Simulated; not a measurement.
The starting structures come from a database of crystals and need not be the phases stable at ambient conditions.

Given:

```
CELL_PARAMETERS angstrom
      3.90445     0.00000     0.00000
     -1.95222     3.38135     0.00000
      0.00000     0.00000     6.45078
ATOMIC_POSITIONS crystal
  Si 0.66667 0.33333 0.87461
  Si 0.33333 0.66667 0.37461
  Ge 0.66667 0.33333 0.50039
  Ge 0.33333 0.66667 0.00039
```

Space group of this cell: P6_3mc, wurtzite. The cell is taken as given.

The current runs along the normal of the first two printed vectors, the (001) plane. All runs by the program, plane waves and PAW, without spin-orbit coupling; the base is r2SCAN.

```tsv
run	mean pressure (GPa)	gap (eV)	mid-gap κ (1/Å)
base	0.0	0.66	0.087
all lengths scaled by 0.98	5.9	…	…
all lengths scaled by 1.02	-4.3	…	…
lengths across the current scaled by 0.98, ions clamped	3.8	…	0.087
lengths across the current scaled by 1.02, ions clamped	-3.0	0.45	0.080
lengths along the current scaled by 0.97, ions clamped	3.0	0.46	0.096
lengths along the current scaled by 1.03, ions clamped	-2.2	0.65	0.069
```

Task: What belongs in the gaps?

Result: 
- all lengths scaled by 0.98, gap (eV): 0.56
- all lengths scaled by 0.98, mid-gap κ (1/Å): 0.094
- all lengths scaled by 1.02, gap (eV): 0.60
- all lengths scaled by 1.02, mid-gap κ (1/Å): 0.072
- lengths across the current scaled by 0.98, ions clamped, gap (eV): 0.68
